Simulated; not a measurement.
# Effect of 3 layers on AlFe

The reference is AlFe in the CsCl type structure (space group Pm-3m, No. 221; a = 2.875 Å; ferromagnetic). Axes: in the bulk cell x, y, z lie along the cube axes; in the slab's cell x lies along a cube axis and z along the bulk's [110], the slab's normal.

The change: a free-standing slab of 3 layers (6 atoms, 2 a layer) is cut normal to [110], with 15 Å of vacuum and the in-plane cell held at bulk.

Level of theory: PBE (PAW; 420 eV plane waves; spin-orbit coupling left out). Settings: 16×12×1 k-points, 0.05 eV Fermi–Dirac smearing, for the changed cell.

| quantity | base | changed | shift |
|---|---|---|---|
| layer's space group (with vacuum) | – | Pmmm (No. 47) | – |
| shortest interatomic distance | 249.0 pm | 246.4 pm | -2.6 pm |
| band gap | zero | zero | – |
| magnetic state | ferromagnetic | ferromagnetic | – |
| largest site moment | 0.73 μB | 1.89 μB | +1.167 μB |
| excess energy per area of both faces (slab less bulk energy over the cell's area: twice a surface energy) (uncertain by up to 0.08 J/m²) | – | 4.1 J/m² | – |
| thickness between the outermost nuclei | – | 4.33 Å | – |
| change of the spacing d12 (between the mean heights of the two layers' atoms) from its bulk value of 2.033 Å | – | +2.5 % | – |

Final structure:

```yaml
crystal:
  lattice:
    - [2.87471, 0.00000, 0.00000]
    - [0.00000, 4.06546, 0.00000]
    - [0.00000, 0.00000, 19.06546]
  atoms:
    - { symbol: Al, position: [0.00000, 0.25000, 0.38648] }
    - { symbol: Fe, position: [0.50000, 0.75000, 0.39506] }
    - { symbol: Al, position: [0.00000, 0.75000, 0.50000] }
    - { symbol: Fe, position: [0.50000, 0.25000, 0.50000] }
    - { symbol: Al, position: [0.00000, 0.25000, 0.61352] }
    - { symbol: Fe, position: [0.50000, 0.75000, 0.60494] }
```

The bulk's ferromagnetism is PBE's result: real CsCl-type AlFe shows no long-range magnetic order. Other magnetic orders were not ruled out. The excess energy carries the mismatch between the slab's and the bulk's meshes. Stability against distortions was not tested.
